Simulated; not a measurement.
ZnS (F-43m), PBEsol with spin-orbit coupling, rigid bands run with an electronic-structure code: Condition of this run: hydrostatic pressure 5 GPa (the target of the relaxation). band gap 2.31 eV, N_c = 2.07e18 cm⁻³ and N_v = 4.64e19 cm⁻³ at 300 K, conductivity masses of 0.190 mₑ (electrons) and 0.787 mₑ (holes). Take k_BT = 0.02585 eV.

### Question
What thermal injection velocity √(2k_BT/πm) limits a ballistic channel?

### Answer
1.23e7 cm/s for electrons and 6.06e6 cm/s for holes, a ratio of √(m_h/m_e) = 2.04, for dilute carriers.

### Question
Find the intrinsic carrier density and the intrinsic Fermi level.

### Answer
n_i = √(N_c N_v) exp(−E_g/2k_BT) = 9.80e18 × exp(−44.68) = 3.9e-1 cm⁻³. The level lies (k_BT/2) ln(N_v/N_c) = 40 meV from mid-gap (positive towards the conduction band). Each 0.1 eV added to the gap lowers n_i by a factor of 6.9.

### Question
A film of it is 8 nm thick. Estimate the confinement energies in an infinite well.

### Answer
ħ²π²/(2m t²) = 0.376 eV·nm²/(m/mₑ × t²) gives 30.9 meV for electrons and 7.47 meV for holes, so the gap would widen to about 2.35 eV. Finite barriers and nonparabolic bands lower this, and with several valleys or bands the heaviest mass along the normal sets the lowest level, not this average.

Rigid, parabolic bands with the computed gap; masses take one relaxation time for all states.
